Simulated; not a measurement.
GaCuSe2, pressure series

Start from GaCuSe2 in the chalcopyrite structure (space group I-42d, No. 122; a = 5.6083 Å, c = 11.0975 Å).

Cell and atoms are relaxed at each pressure.

Level of theory: r2SCAN (PAW; 500 eV plane waves; without spin-orbit coupling).

```
pressure (GPa)  band gap (eV)
--------------  -------------
0                        0.57
1.8                         ?
4.2                      0.82
9                        1.06
18                       1.45
```

Problem. Fit E_g = E₀ + αP + βP² to the rows shown and predict the withheld row.

Solution. Least squares on the printed values gives E₀ = 0.57 eV, α = 60.5 meV/GPa, β = -0.65 meV/GPa² (largest residual 0.01 eV); this predicts 0.68 eV, and the run gives 0.68 eV, in agreement.

Load acts through the strain it causes; cell and atoms are relaxed under it. Whether these cells are dynamically stable was not tested. Competing high-pressure phases were not computed. The final runs are not spin-polarised.
